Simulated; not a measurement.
```
CELL_PARAMETERS angstrom
      4.05397     0.00000     0.00000
      0.00000     5.73216     0.00000
      0.00000     0.00000    30.41255
ATOMIC_POSITIONS crystal
  Zn 0.00000 0.00973 0.00238
  Se 0.50000 0.25507 0.00137
  Zn 0.50000 0.50831 0.06763
  Se 0.00000 0.75664 0.06822
  Zn 0.00000 0.00761 0.13470
  Se 0.50000 0.25759 0.13439
  Zn 0.50000 0.50701 0.20118
  Se 0.00000 0.75710 0.20118
  Zn 0.00000 0.00761 0.26766
  Se 0.50000 0.25759 0.26797
  Zn 0.50000 0.50831 0.33472
  Se 0.00000 0.75664 0.33414
  Zn 0.00000 0.00973 0.39997
  Se 0.50000 0.25507 0.40098
  Zn 0.50000 0.47612 0.47089
  Te 0.00000 0.75726 0.47273
  Zn 0.00000 0.97812 0.54895
  Te 0.50000 0.25765 0.54805
  Zn 0.50000 0.47838 0.62456
  Te 0.00000 0.75685 0.62504
  Zn 0.00000 0.97946 0.70118
  Te 0.50000 0.25775 0.70118
  Zn 0.50000 0.47838 0.77780
  Te 0.00000 0.75685 0.77731
  Zn 0.00000 0.97812 0.85340
  Te 0.50000 0.25765 0.85430
  Zn 0.50000 0.47612 0.93147
  Te 0.00000 0.75726 0.92963
```

Method: PBE (plane waves to 420 eV, PAW). No spin–orbit coupling; with elements this heavy it can move edges by tenths of an eV. Its k-point mesh 6×4×1, Fermi–Dirac width 0.01 eV.

**Question.** This cell holds two materials in layers. Name them, and give its gap and band alignment.

**Answer.** A (110) superlattice of 7 layers of ZnSe and 7 of ZnTe (both in the zinc blende type), in-plane lattice that of ZnSe; the cell holds Zn14Se7Te7. Offsets are the edge of ZnTe less that of ZnSe.
The PBE gap of the superlattice over the mesh and listed points off it is 0.37 eV, the valence offset, ZnTe less ZnSe (PBE) is +1.16 eV and the conduction offset, ZnTe less ZnSe (PBE) is +0.60 eV. The alignment (PBE) is on the border between type II (staggered) and type III (broken gap), since the valence offset all but equals the PBE gap of bulk ZnSe, 1.15 eV. PBE makes that gap much too small; the real alignment of ZnSe and ZnTe is type II.
